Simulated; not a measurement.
Functionals compared on the (001) surface of TiAl3 in its 1x1 cell (cut with top plane Al + Ti, bottom plane 2 Al), outermost plane spacing 2.15 Å in the ideal cut, in the program (plane waves, PAW). The structure was relaxed with PBE; the other rows are single points on it, each with its references at the same level. Cutoff 420 eV (500 eV for r2SCAN). The surface energy is the mean of two unlike faces.

Slab: 12 atoms, Al9Ti3, 10.8 Å thick at the start; k 10x10x1, smearing 0.1 eV, dipole-corrected; all atoms relaxed; symmetry of the start imposed; no spin, no spin-orbit, no U. These notes are the PBE run's.

```json
[
 {"functional": "PBE", "surface energy (J/m²)": "1.79", "work function of the top face (eV)": "4.22", "rough cost of the single point": "–"},
 {"functional": "LDA", "surface energy (J/m²)": "1.98", "work function of the top face (eV)": "4.43", "rough cost of the single point": "around 30 core-seconds (rough)"},
 {"functional": "PBEsol", "surface energy (J/m²)": "1.95", "work function of the top face (eV)": "4.29", "rough cost of the single point": "around 40 core-seconds (rough)"},
 {"functional": "RPBE", "surface energy (J/m²)": "1.69", "work function of the top face (eV)": "4.11", "rough cost of the single point": "about 40 core-seconds (a rough figure)"},
 {"functional": "r2SCAN", "surface energy (J/m²)": "1.93", "work function of the top face (eV)": "4.28", "rough cost of the single point": "very roughly 70 core-seconds"}
]
```

The program is a code for electronic structure.
